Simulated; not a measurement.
Ni_Si in metastable 2H silicon carbide: one set of geometries, relaxed with PBE, evaluated (PAW, plane waves to 420 eV, 500 eV under r2SCAN) with PBE, r2SCAN.

Set-up: 96-site cell; 2×2×2 shifted k-points; start: the Si site; charged states image-corrected; no Hubbard U; energies good to tenths of an eV; flagged in the runs: a host whose relaxation on this sampling wasn't shown to rest.

```tsv
quantity	PBE	r2SCAN
host gap (eV)	2.31	2.68
ε(+1/0) above the VBM (eV)	0.27	0.22
largest moment on one atom at charge +1 (μB)	0.40	0.53
neutral formation energy against fcc Ni, ferromagnetic, silicon (eV)	4.40	4.46
largest moment on one atom at charge 0 (μB)	0.82	0.99
largest moment on one atom at charge −2 (μB)	1.07	1.27
```

PBE narrows the gap by 0.37 eV against r2SCAN, the highest level run, and puts the (+1/0) level 0.05 eV higher above the valence-band maximum, a shift within the uncertainty of these energies.

The program is a quantum-chemistry and plane-wave code.
